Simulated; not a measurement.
The starting structures come from a database of crystals and need not be the phases stable at ambient conditions.

 Where the default PAW files enter, the runs use the earlier of the program's two default sets.

Given:

```yaml
crystal:
  lattice:
    - [3.80905, 0.00000, 0.00000]
    - [-1.90453, 3.29873, 0.00000]
    - [0.00000, 0.00000, 43.57653]
  atoms:
    - { symbol: Zn, position: [0.00000, 0.00000, 0.14290] }
    - { symbol: Zn, position: [0.66667, 0.33333, 0.78580] }
    - { symbol: Zn, position: [0.66667, 0.33333, 0.07150] }
    - { symbol: Zn, position: [0.00000, 0.00000, 0.57140] }
    - { symbol: Zn, position: [0.33333, 0.66667, 0.21420] }
    - { symbol: Zn, position: [0.00000, 0.00000, 0.71430] }
    - { symbol: Zn, position: [0.66667, 0.33333, 0.64290] }
    - { symbol: Zn, position: [0.33333, 0.66667, 0.35720] }
    - { symbol: Zn, position: [0.33333, 0.66667, 0.00000] }
    - { symbol: Zn, position: [0.00000, 0.00000, 0.42850] }
    - { symbol: Zn, position: [0.00000, 0.00000, 0.92850] }
    - { symbol: Zn, position: [0.66667, 0.33333, 0.28570] }
    - { symbol: Zn, position: [0.66667, 0.33333, 0.49990] }
    - { symbol: Zn, position: [0.33333, 0.66667, 0.85710] }
    - { symbol: S, position: [0.00000, 0.00000, 0.98220] }
    - { symbol: S, position: [0.00000, 0.00000, 0.19650] }
    - { symbol: S, position: [0.66667, 0.33333, 0.33940] }
    - { symbol: S, position: [0.66667, 0.33333, 0.69650] }
    - { symbol: S, position: [0.00000, 0.00000, 0.76800] }
    - { symbol: S, position: [0.33333, 0.66667, 0.91060] }
    - { symbol: S, position: [0.33333, 0.66667, 0.26780] }
    - { symbol: S, position: [0.66667, 0.33333, 0.55350] }
    - { symbol: S, position: [0.33333, 0.66667, 0.41070] }
    - { symbol: S, position: [0.33333, 0.66667, 0.05360] }
    - { symbol: S, position: [0.00000, 0.00000, 0.48200] }
    - { symbol: S, position: [0.00000, 0.00000, 0.62500] }
    - { symbol: S, position: [0.66667, 0.33333, 0.83930] }
    - { symbol: S, position: [0.66667, 0.33333, 0.12500] }
```

Space group of this cell: P3m1. The cell is taken as given.

Method: r2SCAN (plane waves, PAW).

The current runs along the normal of the first two printed vectors; no spin-orbit coupling. Scaled by the factor s: all lengths (ions clamped). Meshes 12×12×1 and 12×12 across the current in all rows.

```tsv
s	mean pressure (GPa)	slowest mid-gap decay constant κ (1/Å)
0.98	5.5	0.186
1.00	0.1	0.174
1.02	-4.0	?
```

### Question
Take the slope of the slowest mid-gap decay constant κ against ln s from the two given rows, extrapolate to s = 1.02, and say what the run there gives.

### Answer
Slope = (0.186 − 0.174) / ln 0.98 = -0.594 1/Å. The line gives 0.174 + (-0.594) × ln 1.02 = 0.162 1/Å. The run gives 0.163 1/Å, which agrees with the line within the rounding of the given values.
